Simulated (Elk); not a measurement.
## A self-consistent single point of a (100) slab of Au (cut from a parent of space group no. 225; 4 atoms in the cell) with Elk

Computed with PBE, all-electron FP-LAPW, Elk's shipped species files, default APW+lo basis (Elk).

The input file:

```
tasks
  0

xctype
  20

rmtscf
  0.94

stype
  0

swidth
  0.00499791

maxscl
  100

scale
  5.61062332

avec
    1.0000000000    0.0000000000    0.0000000000
   -1.0000000000    1.0000000000    0.0000000000
    0.0000000000    0.0000000000    7.4963944259

sppath
  'species/'

atoms
  1
  'Au.in'
  4
  0.0000000000  0.0000000000  0.4531450000    0.0 0.0 0.0
  1.0000000000  0.5000000000  0.3594390000    0.0 0.0 0.0
  0.0000000000  0.0000000000  0.6405610000    0.0 0.0 0.0
  1.0000000000  0.5000000000  0.5468550000    0.0 0.0 0.0

ngridk
  10 10 1
```

Log, with long lists cut:

```
│ Elk code version 10.2.4 │

All units are atomic (Hartree, Bohr, etc.)

│ Ground-state run starting from atomic densities │

Lattice vectors :
   5.610623320       0.000000000       0.000000000
  -5.610623320       5.610623320       0.000000000
   0.000000000       0.000000000       42.05944538

Unit cell volume      :    1323.993236
Brillouin zone volume :   0.1873500609

Muffin-tin inner radius fraction :   0.1000000000E-01

Nuclei treated as point charges

Species :    1 (Au)
 parameters loaded from : Au.in
 name : gold
 nuclear charge    :   -79.00000000
 electronic charge :    79.00000000
 atomic mass :    359048.0559
 muffin-tin radius :    2.632000000
 number of radial points in muffin-tin :    697
 atomic positions (lattice), magnetic fields (Cartesian) :
   1 :   0.00000000  0.25000000  0.45314500    0.00000000  0.00000000  0.00000000
   2 :   0.00000000 -0.25000000  0.35943900    0.00000000  0.00000000  0.00000000
   3 :   0.00000000  0.25000000 -0.35943900    0.00000000  0.00000000  0.00000000
   4 :   0.00000000 -0.25000000 -0.45314500    0.00000000  0.00000000  0.00000000

Total number of atoms per unit cell :    4

Spin treatment :
 spin-unpolarised

Number of Bravais lattice symmetries :    8
Number of crystal symmetries         :    8
Crystal has inversion symmetry
Real symmetric eigensolver will be used

k-point grid :     10    10     1
k-point offset :    0.000000000       0.000000000       0.000000000
k-point set is reduced with full crystal symmetry group
Total number of k-points :       31

Muffin-tin radius times maximum |G+k| :    7.000000000
 using average radius
Maximum |G+k| for APW functions       :    2.659574468
Maximum (1/2)|G+k|²                   :    3.536668176
Maximum |G| for potential and density :    12.00000000
 potential will be trimmed for |G| > 2 gkmax
Constant for pseudocharge density :    8
Radial integration step length :    4

G-vector grid sizes :     24    32   162
Number of G-vectors :    38573

Maximum angular momentum used for
 APW functions                      :    8
 outer part of muffin-tin           :    6
 inner part of muffin-tin           :    1

Total nuclear charge    :   -316.0000000
Total core charge       :    192.0000000
Total valence charge    :    124.0000000
Total excess charge     :    0.000000000
Total electronic charge :    316.0000000

Effective Wigner radius, rₛ :    1.000084489

Number of empty states         :   16
Total number of valence states :   78
Total number of core states    :  192

Total number of local-orbitals :  124

Exchange-correlation functional :     20     0     0
 Perdew-Burke-Ernzerhof, Phys. Rev. Lett. 77, 3865 (1996)
 gradient requirement :    1
 generalised gradient approximation (GGA)

Smearing type :    0
 Gaussian
Smearing width :   0.4997910000E-02
Effective electronic temperature (K) :    1578.215154

Mixing type :    3
 Broyden mixing, J. Phys. A: Math. Gen. 17, L317 (1984)

Kohn-Sham potential initialised from atomic data
│ Self-consistent loop started │
│ Loop number : 1 │
 total energy                :     -76102.7580144
│ Loop number : 2 │
 total energy                :     -76107.9434146
RMS change in Kohn-Sham potential (target) :   0.3856218133     (  0.1000000000E-05)
Absolute change in total energy (target)   :    5.185400135     (  0.1000000000E-03)
│ Loop number : 3 │
 total energy                :     -76103.9106086
RMS change in Kohn-Sham potential (target) :   0.3896424627     (  0.1000000000E-05)
Absolute change in total energy (target)   :    2.736455912     (  0.1000000000E-03)
│ Loop number : 4 │
 total energy                :     -76128.7296484
RMS change in Kohn-Sham potential (target) :   0.3061245875     (  0.1000000000E-05)
Absolute change in total energy (target)   :    24.13492582     (  0.1000000000E-03)
│ Loop number : 5 │
 total energy                :     -76148.8141178
RMS change in Kohn-Sham potential (target) :   0.2202242343     (  0.1000000000E-05)
Absolute change in total energy (target)   :    26.11820086     (  0.1000000000E-03)
   [... lines left out ...]
Absolute change in total energy (target)   :   0.3272907619E-01 (  0.1000000000E-03)
│ Loop number : 16 │
 total energy                :     -76192.0873548
RMS change in Kohn-Sham potential (target) :   0.3077058303E-04 (  0.1000000000E-05)
Absolute change in total energy (target)   :   0.7221661348E-02 (  0.1000000000E-03)
│ Loop number : 17 │
 total energy                :     -76192.0786272
RMS change in Kohn-Sham potential (target) :   0.4964474044E-05 (  0.1000000000E-05)
Absolute change in total energy (target)   :   0.6922126893E-02 (  0.1000000000E-03)
│ Loop number : 18 │
 total energy                :     -76192.0790504
RMS change in Kohn-Sham potential (target) :   0.2238940371E-05 (  0.1000000000E-05)
Absolute change in total energy (target)   :   0.1307334533E-02 (  0.1000000000E-03)
│ Loop number : 19 │
 total energy                :     -76192.0793747
RMS change in Kohn-Sham potential (target) :   0.7382911811E-06 (  0.1000000000E-05)
Absolute change in total energy (target)   :   0.2585176844E-05 (  0.1000000000E-03)
Convergence targets achieved

│ Loop number : 20 │

Energies :
 Fermi                       :    -0.263547616865E-01
 sum of eigenvalues          :     -46965.8788416
 electron kinetic            :      87548.8451725
 core electron kinetic       :      84015.8584392
 Coulomb                     :     -162278.508366
 Coulomb potential           :     -132601.362598
 nuclear-nuclear             :      21740.9693698
 electron-nuclear            :     -235437.592874
 Hartree                     :      51418.1151378
 Madelung                    :     -95977.8270672
 xc potential                :     -1913.36141579
 exchange                    :     -1443.13190603
 correlation                 :     -19.2840435241
 total energy                :     -76192.0791433

Density of states at Fermi energy :    40.00050408
 (states/Hartree/unit cell)

Estimated indirect band gap :   0.4300248686E-02
 from k-point     24 to k-point      7
Estimated direct band gap   :   0.1510110538E-01
 at k-point     29

Charges :
 core                        :    192.0000000
 valence                     :    124.0000000
 interstitial                :    5.321459845
 muffin-tins (core leakage)
  species :    1 (Au)
   atom    1                 :    77.70774102     (  0.2429296835E-03)
   atom    2                 :    77.63152906     (  0.2427766645E-03)
   atom    3                 :    77.63152906     (  0.2427766645E-03)
   atom    4                 :    77.70774102     (  0.2429296835E-03)
 total in muffin-tins        :    310.6785402
 total calculated charge     :    315.9735824
 total charge                :    316.0000000
 error                       :   0.2641756751E-01

│ Self-consistent loop stopped │
```

The run converged in 20 iterations. The count includes the last loop, which Elk runs after its targets are met.

The starting cell comes from a database of computed structures (which also holds hypothetical and non-ambient phases and stackings), without a prior relaxation at this level. The slab is cut from that crystal, and its faces are unrelaxed. Its lattice was rescaled in the plane by a random factor within 2.5 % of one. Spin-orbit coupling is off. Values depend on the basis (sphere radii, cutoffs, local orbitals), which need not be converged. The log's line on a gap gives a spacing of levels on this mesh, which the program prints for metals too.

Cost on one core of a shared machine: roughly 2 min.
